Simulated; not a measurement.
The reference is CdI$_{2}$ in the CdI2 type structure (space group P-3m1, No. 164; a = 4.247 Å, c = 6.896 Å; layered, stacked along the Cartesian z axis).

Structures relaxed with Kohn–Sham DFT with the r2SCAN+rVV10 functional, run with PAW and 500 eV plane waves, no SOC.

Base:

Simulated powder pattern, Cu Kα, λ = 1.54184 Å (kinematic, ideal powder, no thermal factors, no anomalous dispersion; the 14 strongest lines at most, above 2 %, up to 2θ = 90°):

```tsv
2θ (°)	I/Imax (%)	hkl
12.84	22	(001)
25.84	6.0	(002)
27.49	100	(011)
35.69	48	(012)
42.58	33	(110)
46.59	23	(103)
51.43	17	(201)
56.74	12	(202)
64.94	8.5	(023)
68.91	14	(121)
70.34	15	(114)
73.30	5.9	(015)
73.45	11	(122)
80.80	9.2	(213)
```

One thing is altered: every Cd is replaced by Ge; the structure is relaxed again.

Task: How do the reflections move or split?

Result: 
Simulated powder pattern, Cu Kα, λ = 1.54184 Å (kinematic, ideal powder, no thermal factors, no anomalous dispersion; the 14 strongest lines at most, above 2 %, up to 2θ = 90°):

```tsv
2θ (°)	d (Å)	I/Imax (%)	hkl
12.84	6.892	9.3	(001)
25.85	3.446	11	(002)
27.61	3.231	100	(011)
35.80	2.508	38	(102)
42.82	2.112	30	(110)
46.69	1.946	23	(103)
50.70	1.801	10	(112)
51.71	1.768	17	(201)
57.00	1.616	9.7	(022)
65.20	1.431	8.2	(023)
69.32	1.356	14	(121)
70.54	1.335	13	(114)
73.86	1.283	8.9	(212)
81.20	1.185	9.0	(213)
```

The indices refer to each structure's own conventional cell; one index is shown for lines that coincide.

Whether these cells are dynamically stable was not tested.
